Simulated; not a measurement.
Base system: SnS$_{2}$ in the CdI2 type structure (space group P-3m1, No. 164; a = 3.669 Å, c = 5.806 Å; layered, stacked along the Cartesian z axis). Axes: x lies along a and z along c of the hexagonal cell.

The change: uniaxial strain ε_xx = −4.37 %, all other strain components held at zero; the atoms relax in the strained cell.

Levels (PAW): PBE-D3(BJ) (420 eV, no spin-orbit coupling); r2SCAN (500 eV, no SOC); HSE06 (420 eV, scalar-relativistic without spin-orbit coupling); PBE+SOC (420 eV, noncollinear with spin-orbit coupling).

One geometry, relaxed with PBE-D3(BJ), under each level:

| level | band gap | lowest conduction level above the VBM at special points |
|---|---|---|
| PBE-D3(BJ) | 1.16 eV | L₂ 1.25 eV; M₂ 1.49 eV; V₂ 1.56 eV; C 1.67 eV |
| r2SCAN | 1.48 eV | L₂ 1.57 eV; M₂ 1.82 eV; V₂ 1.85 eV; C 1.97 eV |
| HSE06 | ? | ? |
| PBE+SOC | 1.16 eV | L₂ 1.26 eV; M₂ 1.49 eV; V₂ 1.57 eV; C 1.67 eV |

Task: Give the withheld HSE06 results.

Result: 
- HSE06, band gap: 1.95 eV
- HSE06, lowest conduction level above the VBM at special points: L₂ 2.04 eV; M₂ 2.31 eV; V₂ 2.33 eV

Single points use the geometry relaxed with PBE-D3(BJ). The hybrid gap comes from the SCF mesh plus the semilocal run's edge points and a few special points and is an upper bound. Differences between runs with and without spin-orbit coupling are approximate. Stability against distortions was not tested. Labels are those of the standard path for the cell's own space group.
